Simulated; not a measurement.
The starting structures come from a database of crystals and need not be the phases stable at ambient conditions.

By PBEsol, the system below comes out a metal.

Open channels of Co (Fm-3m, fcc (Cu type), 1 atom a cell, 10.8 Å³ an atom, -9 GPa at this level) against energy

These are PBEsol (plane waves, PAW) values and carry that method's errors.

Direction: normal of (110); mesh across the current 38×26; rigid bands, no spin-orbit coupling. The ferromagnetic order is imposed.

```tsv
E − E_F (eV)	G/A (10¹⁵ S/m²)
-1.4	2.3
-1.2	2.2
-1.0	2.2
-0.8	2.3
-0.6	1.6
-0.4	?
-0.2	1.4
0.0	1.6
0.2	1.6
0.4	1.7
0.6	1.7
0.8	1.8
1.0	2.0
1.2	1.6
1.4	1.1
```

Q: Complete the blanks.

A: 
- -0.4, G/A (10¹⁵ S/m²): 1.3
